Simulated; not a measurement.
```xyz
28
Lattice="3.0078 0.0000 0.0000 0.0000 4.2536 0.0000 0.0000 0.0000 20.6261" Properties=species:S:1:pos:R:3 pbc="T T T"
Ga     0.0000     0.0000     0.0499
N      0.0000     2.1268    -0.0208
Ga     1.5039     2.1268     1.4962
N      1.5039     0.0000     1.5245
Ga     0.0000     0.0000     3.0449
N      0.0000     2.1268     3.0267
Ga     1.5039     2.1268     4.5462
N      1.5039     0.0000     4.5462
Ga     0.0000     0.0000     6.0474
N      0.0000     2.1268     6.0657
Ga     1.5039     2.1268     7.5961
N      1.5039     0.0000     7.5678
Ga     0.0000     0.0000     9.0424
N      0.0000     2.1268     9.1131
V      1.5039     2.1268    10.7462
N      1.5039     0.0000    10.5405
V      0.0000     0.0000    12.0201
N      0.0000     2.1268    12.0445
V      1.5039     2.1268    13.4033
N      1.5039     0.0000    13.4282
V      0.0000     0.0000    14.8592
N      0.0000     2.1268    14.8592
V      1.5039     2.1268    16.3151
N      1.5039     0.0000    16.2902
V      0.0000     0.0000    17.6984
N      0.0000     2.1268    17.6739
V      1.5039     2.1268    18.9722
N      1.5039     0.0000    19.1779
```

These are PBE (plane waves to 420 eV, PAW) values and carry that method's errors. Scalar-relativistic, without spin–orbit coupling; the runs are not spin-polarised. Its k-point mesh 12×9×2, Fermi–Dirac width 0.05 eV.

**Question.** This cell holds two materials in layers. Name them, and give its band alignment.

**Answer.** A (110) superlattice of 7 layers of GaN and 7 of VN (both in the rock salt type), in-plane lattice that of MgO; the cell holds Ga7N14V7 (GaN held in this type, which need not be the stable form). VN is a metal, and barriers are from its Fermi level to the edges of the other layer.
The strain of bulk GaN held on this lattice, in plane and along the normal is -0.34 %, then +0.15 % and the strain of bulk VN held on this lattice, in plane and along the normal comes out as +3.33 %, then -2.40 %. The hole barrier (PBE) is 1.30 eV and the electron barrier (PBE) is -0.89 eV. The negative sign means that the Fermi level lies above GaN's conduction band edge, so electrons can spill into the GaN and the values hold for these thin layers, not for a thick contact. PBE also makes GaN's gap too small.
